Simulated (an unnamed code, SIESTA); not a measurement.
# Code comparison for CuSn₃ (P1, 8 atoms in the cell)

Self-consistent single point, at a second geometry (atoms moved at random). First geometry:

```yaml
crystal:
  lattice:
    - [6.62288, 0.00000, 0.00000]
    - [-3.31144, 5.73558, 0.00000]
    - [0.00000, 0.00000, 5.00481]
  atoms:
    - { symbol: Cu, position: [0.66667, 0.33333, 0.25000] }
    - { symbol: Cu, position: [0.33333, 0.66667, 0.75000] }
    - { symbol: Sn, position: [0.34469, 0.17234, 0.75000] }
    - { symbol: Sn, position: [0.65531, 0.82766, 0.25000] }
    - { symbol: Sn, position: [0.17234, 0.34469, 0.25000] }
    - { symbol: Sn, position: [0.82766, 0.65531, 0.75000] }
    - { symbol: Sn, position: [0.82766, 0.17234, 0.75000] }
    - { symbol: Sn, position: [0.17234, 0.82766, 0.25000] }
```

Second geometry:
```
CuSn3
1.0
    6.62288     0.00000     0.00000
   -3.31144     5.73558     0.00000
    0.00000     0.00000     5.00481
Cu Sn
2 6
Direct
  0.66867   0.34175   0.25006
  0.31750   0.65540   0.74384
  0.34578   0.18067   0.75218
  0.64900   0.82764   0.26400
  0.17141   0.33563   0.25195
  0.83094   0.65287   0.73666
  0.83023   0.17913   0.74784
  0.18646   0.82691   0.25348
```

Shared settings, as the unnamed code writes them: kpoints.mp_grid.grid = 3 3 4; scf.occupations.method = gaussian; scf.occupations.width = 0.1 eV. Potentials and cutoffs stand in the table.

```json
[
 {"code": "unnamed code", "model": "PBEsol, PAW files made with PBE", "ΔF from the first geometry (meV/atom)": "-0.3", "pressure (GPa)": "-2.02", "largest force (eV/Å)": "0.288", "cutoff": "420 eV"},
 {"code": "SIESTA", "model": "GGA PBEsol, numerical atomic orbitals DZP, PseudoDojo PBEsol standard norm-conserving potentials (rewritten from UPF to PSML)", "ΔF from the first geometry (meV/atom)": "2.1", "pressure (GPa)": "-1.31", "largest force (eV/Å)": "0.322", "cutoff": "grid 350 Ry"}
]
```

Size of the force on each atom (eV/Å): Sizes of forces hide their directions.

| code | Cu1 | Cu2 | Sn3 | Sn4 | Sn5 | Sn6 | Sn7 | Sn8 |
|---|---|---|---|---|---|---|---|---|
| unnamed code | 0.047 | 0.107 | 0.268 | 0.263 | 0.288 | 0.285 | 0.271 | 0.182 |
| SIESTA | 0.033 | 0.095 | 0.246 | 0.322 | 0.264 | 0.311 | 0.286 | 0.189 |

On the unnamed code's run: spin polarisation is off.

The spread over the programs that give each value: ΔF from the first geometry within 2.4 meV/atom; pressure within 0.71 GPa; largest force within 0.034 eV/Å.

SIESTA uses small atom-centred bases, whose incompleteness enters pressures, forces and empty levels differently from a plane-wave cutoff. The unnamed code's pressure is given at a fixed set of plane waves, as the other plane-wave codes print theirs.

The starting cell comes from a database of computed structures (which also holds hypothetical and non-ambient phases and stackings), without a prior relaxation at this level. For this run, on top of that: atoms moved at random.

Left out of this page: CP2K (unsound by tests on forces, stress, charge or solver warnings).

Keys are those of the unnamed code.
